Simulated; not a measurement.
Given:

```
AlN
1.0
    0.04780     2.25479     2.10875
    2.25479     0.04780     2.10875
    2.30259     2.30259     0.00000
Al N
1 1
Direct
  0.00315   0.00315   0.99685
  0.24685   0.24685   0.25315
```

Calculation: PBE with spin-orbit coupling, rigid bands (plane waves, PAW). Condition of this run: uniaxial stress along [110] of -13.5 GPa (compression positive) (the target of the relaxation). How the cell was made: cell and atoms relaxed with PBEsol, then loaded as said.

Task: Predict the electron conductivity mass (n e² τ/σ) at 300 K, by direction if it differs.

Result: 0.37 (x), 0.37 (y), 0.47 (z) mₑ.

Task: What conductivity effective mass do dilute holes have at 300 K?

Result: 1.48 (x), 1.48 (y), 1.13 (z) mₑ.

Task: And the band gap?

Result: 2.95 eV at this level; semilocal functionals usually fall short of the measured gap.

Rigid bands, one relaxation time for all states, no polarons. The masses come from the diagonal terms of σ along the Cartesian axes. σ also has an xy term, so x and y are not principal axes, and the masses along [110] and [1-10] differ. Geometry: cell and atoms relaxed with PBEsol.

This is zincblende AlN, whose symmetry the stress along [110] lowers to Imm2. The form stable at room temperature and pressure is wurtzite (space group No. 186).
